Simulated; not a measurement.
The starting structures come from a database of crystals and need not be the phases stable at ambient conditions.

By PBEsol, the system below comes out a metal.

Given:

```xyz
4
Lattice="3.5669 0.0000 0.0000 0.0000 5.0443 0.0000 0.0000 2.5222 2.5222" Properties=species:S:1:pos:R:3 pbc="T T T"
Co     0.0000     2.5222     0.0000
Co     1.7834     1.2611     1.2611
Co     1.7834     3.7832     1.2611
W      0.0000     0.0000     0.0000
```

Space group of this cell: Pm-3m, Cu3Au type. The cell is taken as given; by PBEsol its mean pressure is -4.1 GPa.

Signs of the converged moments (0: under 0.4 μB), in the order of the atoms: 0 0 0 0. A small net moment of 0.53 μB per cell remains and points down, so spin up is the minority spin.

The current flows along the normal of the first two printed cell vectors, the (110) plane of the conventional cell. No spin-orbit coupling; the value is a mean over 0.1 eV about the Fermi level. The run is spin-polarised; the ferromagnetic order is imposed and was not compared with others.

Predict the ballistic conductance per area from PBEsol.

0.61 × 10¹⁵ S/m² for both spins, 0.37 from spin up and 0.24 from spin down (polarisation 22 %).
